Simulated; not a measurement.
InP under load (space group F-43m), PBE with spin-orbit coupling, rigid bands. Condition of this run: hydrostatic pressure of 2 GPa (compression positive) (the target of the relaxation). Band gap 0.79 eV, N_c = 4.60e17 cm⁻³ and N_v = 2.29e19 cm⁻³ at 300 K, conductivity masses of 0.0751 mₑ (electrons) and 0.553 mₑ (holes). Take k_BT = 0.02585 eV.

Task: Find the intrinsic carrier density and the intrinsic Fermi level.

Result: n_i = √(N_c N_v) exp(−E_g/2k_BT) = 3.25e18 × exp(−15.28) = 7.5e11 cm⁻³. The level lies (k_BT/2) ln(N_v/N_c) = 51 meV from mid-gap (positive towards the conduction band). Each 0.1 eV added to the gap lowers n_i by a factor of 6.9.

Task: What thermal injection velocity √(2k_BT/πm) limits a ballistic channel?

Result: 1.96e7 cm/s for electrons and 7.23e6 cm/s for holes, a ratio of √(m_h/m_e) = 2.71, for dilute carriers.

Task: A film of it is 5 nm thick. Estimate the confinement energies in an infinite well.

Result: ħ²π²/(2m t²) = 0.376 eV·nm²/(m/mₑ × t²) gives 200 meV for electrons and 27.2 meV for holes, so the gap would widen to about 1.02 eV. Finite barriers and nonparabolic bands lower this, and with several valleys or bands the heaviest mass along the normal sets the lowest level, not this average.

Rigid bands with the computed gap; masses take one relaxation time for all states. Geometry: cell and atoms relaxed with PBEsol.
